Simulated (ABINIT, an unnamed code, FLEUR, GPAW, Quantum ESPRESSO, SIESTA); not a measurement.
## One structure in several programs: CoSi (P2_13, 8 atoms in the cell)

Self-consistent single point.

```yaml
crystal:
  lattice:
    - [4.44098, 0.00000, 0.00000]
    - [0.00000, 4.44098, 0.00000]
    - [0.00000, 0.00000, 4.44098]
  atoms:
    - { symbol: Co, position: [0.85410, 0.64590, 0.35410] }
    - { symbol: Co, position: [0.64590, 0.35410, 0.85410] }
    - { symbol: Co, position: [0.35410, 0.85410, 0.64590] }
    - { symbol: Co, position: [0.14590, 0.14590, 0.14590] }
    - { symbol: Si, position: [0.15654, 0.34346, 0.65654] }
    - { symbol: Si, position: [0.34346, 0.65654, 0.15654] }
    - { symbol: Si, position: [0.65654, 0.15654, 0.34346] }
    - { symbol: Si, position: [0.84346, 0.84346, 0.84346] }
```

All programs got the same cell, k-point mesh and kind of occupations (in the unnamed code's words: kpoints.mp_grid.grid = 9 9 9; scf.occupations.method = gaussian; scf.occupations.width = 0.0073 Ry); potentials, basis and cutoffs are each program's usual ones.

| code | model | pressure (GPa) | largest force (eV/Å) | k-points | cutoff |
|---|---|---|---|---|---|
| FLEUR | PBE, all-electron FLAPW (FLEUR), scalar-relativistic valence | – | 0.055 | 45 | Kmax 4.2 1/bohr |
| ABINIT | PBE, norm-conserving pseudopotentials (PseudoDojo nc-sr-05 PBE standard) | -1.63 | 0.057 | 45 | 48 Ha |
| Quantum ESPRESSO | PBE, PSlibrary PAW (PBE) pseudopotentials | -2.16 | 0.052 | 45 | 50 Ry |
| SIESTA | GGA PBE, numerical atomic orbitals DZP, PseudoDojo PBE standard norm-conserving potentials (rewritten from UPF to PSML) | -2.22 | 0.039 | 365 | grid 350 Ry |
| GPAW | PBE, GPAW PAW datasets PBE (gpaw-data 1.0.1) | -0.09 | 0.040 | 45 | 850 eV |
| unnamed code | PBE, PAW files | -1.76 | 0.063 | 45 | 30.9 Ry |

Size of the force on each atom (eV/Å): Sizes of forces hide their directions.

| code | Co1 | Co2 | Co3 | Co4 | Si5 | Si6 | Si7 | Si8 |
|---|---|---|---|---|---|---|---|---|
| FLEUR | 0.055 | 0.055 | 0.055 | 0.055 | 0.041 | 0.041 | 0.041 | 0.041 |
| ABINIT | 0.057 | 0.057 | 0.057 | 0.057 | 0.025 | 0.025 | 0.025 | 0.025 |
| Quantum ESPRESSO | 0.052 | 0.052 | 0.052 | 0.052 | 0.026 | 0.026 | 0.026 | 0.026 |
| SIESTA | 0.039 | 0.039 | 0.039 | 0.039 | 0.005 | 0.005 | 0.005 | 0.005 |
| GPAW | 0.040 | 0.040 | 0.040 | 0.040 | 0.025 | 0.025 | 0.025 | 0.025 |
| unnamed code | 0.063 | 0.063 | 0.063 | 0.063 | 0.032 | 0.032 | 0.032 | 0.032 |

A dash marks a value that a program does not give, or that is left out as unsure.

The spread over the programs that give each value: pressure within 2.13 GPa; largest force within 0.024 eV/Å.

The starting cell comes from a database of computed structures (which also holds hypothetical and non-ambient phases and stackings), without a prior relaxation at this level. Its lattice was rescaled by a random factor within 2.5 % of one. On the unnamed code's run: Spin polarisation is off.

**Question.** Why do the programs differ, and what cannot be compared?

**Answer.** Differences of this kind can come from the potentials, where these differ, and from what each basis and cutoff leave unconverged. The valence holds different numbers of electrons (FLEUR 76, ABINIT 84, Quantum ESPRESSO 52, SIESTA 84, GPAW 52, the unnamed code 84). The zero of total energies and Fermi levels follows the potentials and each program's conventions, so they are not compared here. SIESTA uses small atom-centred bases, whose incompleteness enters pressures, forces and empty levels differently from a plane-wave cutoff. FLEUR treats all electrons, but the usual bases taken here (sphere radii, linearisation, local orbitals, empty states) were not tested for convergence, so the values are no reference for the others. The unnamed code's pressure is given at a fixed set of plane waves, as the other plane-wave codes print theirs; with its correction for the finite basis it is -1.67 GPa. The unnamed code's smearing width was typed in Ry to four decimals, so it matches the others to a few per cent. The programs reduce the same mesh by symmetry to different extents, which changes the work and not the result. In the pressure, GPAW (by 1.6) lies more than 1 GPa from the median of the plane-wave programs.

Keys are those of the unnamed code.
